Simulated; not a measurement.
```yaml
crystal:
  lattice:
    - [6.19006, 0.00126, -0.22908]
    - [0.00031, 3.09703, 0.02669]
    - [-3.25603, -0.04206, 25.39665]
  atoms:
    - { symbol: C, position: [0.46355, 0.52396, 0.09654] }
    - { symbol: C, position: [0.96449, 0.52394, 0.09631] }
    - { symbol: C, position: [0.58317, 0.51404, 0.26964] }
    - { symbol: C, position: [0.08048, 0.51404, 0.26974] }
    - { symbol: C, position: [0.27281, 0.01894, 0.18323] }
    - { symbol: C, position: [0.77294, 0.01903, 0.18276] }
    - { symbol: C, position: [0.69486, 0.50404, 0.44303] }
    - { symbol: C, position: [0.20368, 0.50426, 0.44271] }
    - { symbol: C, position: [0.39014, 0.00920, 0.35518] }
    - { symbol: C, position: [0.89118, 0.00900, 0.35755] }
    - { symbol: Si, position: [0.49343, 0.02151, 0.14021] }
    - { symbol: Si, position: [0.99415, 0.02154, 0.14003] }
    - { symbol: Si, position: [0.68450, 0.52743, 0.05348] }
    - { symbol: Si, position: [0.18510, 0.52691, 0.05340] }
    - { symbol: Si, position: [0.61366, 0.01152, 0.31340] }
    - { symbol: Si, position: [0.10953, 0.01148, 0.31350] }
    - { symbol: Si, position: [0.80269, 0.51653, 0.22653] }
    - { symbol: Si, position: [0.30280, 0.51644, 0.22706] }
    - { symbol: Si, position: [0.67749, 0.00147, 0.48563] }
    - { symbol: Si, position: [0.27353, 0.00180, 0.48587] }
    - { symbol: Si, position: [0.92138, 0.50641, 0.40185] }
    - { symbol: Si, position: [0.41888, 0.50668, 0.39839] }
    - { symbol: Sn, position: [0.39691, 0.44395, 0.71805] }
    - { symbol: Sn, position: [0.92243, 0.12094, 0.71016] }
    - { symbol: Sn, position: [0.02898, 0.00015, 0.56615] }
    - { symbol: Sn, position: [0.53484, 0.94998, 0.61665] }
    - { symbol: Sn, position: [0.62079, 0.03338, 0.96023] }
    - { symbol: Sn, position: [0.12295, 0.03140, 0.96117] }
    - { symbol: Sn, position: [0.97435, 0.59148, 0.82097] }
    - { symbol: Sn, position: [0.48487, 0.52900, 0.83656] }
```

The first 22 atoms are the substrate (SiC-3C), the rest the film (Sn).

Level of theory: PBE (plane waves to 420 eV, PAW). Scalar-relativistic, without spin–orbit coupling; the runs are not spin-polarised. Its k-point mesh 5×10×1, Fermi–Dirac width 0.05 eV.

Q: Describe the bonding at the interfaces and give the barriers.

A: A periodic stack without vacuum, beta tin (1 0 0) on 3C silicon carbide (0 0 1) (film strained to the substrate, faces as cut): substrate slab C10Si12, film Sn8, surface cells [[-2, 0], [-1, -1]] and [[1, 0], [0, 1]], film strained by -4.0 and +4.4 %, faces Si/Si and Sn/Sn as cut (like faces can put a slab off its formula).
interface area: 19.2 Å²
period: 25.26 Å
gaps between the outermost planes at the two interfaces: 2.03 and 2.33 Å
Si–Sn contacts across the interfaces within 1.22 times the sum of covalent radii: 6, mean 2.79 Å
hole barrier (PBE, at the middle of a substrate layer that carries a field): 1.31 eV
electron barrier (PBE, at the middle of a substrate layer that carries a field): 0.07 eV
slope of the mean potential energy in the substrate: +7.1 MV/cm × e
